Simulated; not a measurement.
Start from YOF (space group P4/nmm, No. 129; a = 3.811 Å, c = 5.421 Å; a cell from a computed database, its experimental status unchecked).

The change: a negative pressure, −2 GPa.

Levels (PAW): PBEsol (420 eV, no spin-orbit coupling); HSE06 (420 eV, spin-orbit coupling left out).

The geometry is relaxed with PBEsol.

| Item | Value |
|---|---|
| PBEsol lowest conduction level above the VBM at special points | Γ 4.98 eV; M 5.15 eV; X 5.54 eV |

What does HSE06 give at this geometry for the lowest conduction level above the VBM at special points?

The lowest conduction level above the VBM at special points becomes Γ 6.69 eV; M 6.86 eV; X 7.27 eV (PBEsol: Γ 4.98 eV; M 5.15 eV; X 5.54 eV).

Single points use the geometry relaxed with PBEsol. HSE06 gaps are upper bounds (no full band path). The levels and masses belong to the bands next to the band gap. Load acts through the strain it causes; cell and atoms are relaxed under it. No phonon test of stability was made.
